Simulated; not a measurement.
Substrate model: beta-cristobalite SiO2(111) with single silanols, 2x2 cell, lowest Si atoms H-capped and held; cell 10.3 x 10.3 Å at 60°; in-plane lattice constant set by hand; about 7 Å thick over the host's atoms, 24 atoms held. Calculation: PBE-D3(BJ) (plane waves to 420 eV, PAW). Sampling: 1x1x1 k points. The slab states were run without spin polarisation. A thicker slab, a larger cell or a denser mesh can move such energies by a tenth of an eV or more. Energies are static: no zero-point or thermal part. Each state was relaxed from one prepared geometry.

End state of this step: TMB, bound to one O-H group, takes the H of a neighbouring group, which it binds too. Atoms near the product:

```
atom     x (Å)   y (Å)   z (Å)
------  ------  ------  ------
Si(0)   -0.044   0.085   7.570
Si(12)   2.269  -4.373   7.633
O(17)    1.452   0.735   7.516
O(29)    0.800  -3.689   7.480
O(41)    3.404  -3.295   7.197
O(48)   -0.430  -0.356   9.094
H(49)    3.256  -1.084  11.511
O(50)    2.524  -4.718   9.219
H(51)    1.772  -5.104   9.690
O(54)    5.063  -0.243   9.254
H(55)    4.218  -0.589   9.583
B(a0)   -0.678   0.301  10.286
C(a1)   -1.476  -0.522  11.364
H(a2)   -2.552  -0.345  11.182
H(a3)   -1.321  -1.606  11.266
H(a4)   -1.278  -0.215  12.399
C(a5)    2.458  -1.423  10.838
H(a6)    2.750  -2.354  10.338
H(a7)    2.226  -0.647  10.096
H(a8)    1.553  -1.605  11.427
C(a9)   -0.233   1.798  10.474
H(a10)   0.738   2.021  10.008
H(a11)  -0.960   2.462   9.974
H(a12)  -0.197   2.109  11.526
```

Problem. What energy does it take to move CH4 into the gas, one a cell, with the surface relaxed behind it, and what are its closest contacts before it leaves?

Solution. 0.22 eV. Its closest contacts to the rest of the cell: H(a7)...H(55) 2.06 Å, H(49)...H(55) 2.21 Å, C(a5)...H(55) 2.32 Å.

Here TMB is trimethylboron. The cristobalite slab is an idealised model of a hydroxylated silica surface, not a relaxed bulk phase.
